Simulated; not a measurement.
Base system: an 18-atom supercell of TaSi2 (space group P6_222, No. 180; a = 4.760 Å, c = 6.562 Å) at its relaxed geometry.

Method: PBEsol, no spin-orbit coupling, earlier PAW set.

Base values:

| Item | Result |
|---|---|
| Mean distance from the defect site to its nearest host atoms | 2.60 Å |

The change: a neutral Ta vacancy, atoms relaxed at fixed cell, starting from a slightly rattled geometry.

### Question
What does the calculation give for the mean distance from the defect site to its nearest host atoms after the change?

### Answer
The mean distance from the defect site to its nearest host atoms drops by 0.13 Å to 2.47 Å.

### Question
What does the calculation give for the largest displacement of a host atom from its site in the perfect cell after the change?

### Answer
The largest displacement of a host atom from its site in the perfect cell comes out as 0.15 Å.

The cell is small, so the values are those of an ordered compound at a high defect concentration; dilute-limit values will differ. The final runs are not spin-polarised. The defect cell, Ta5Si12, has an odd electron count and was run without spin.
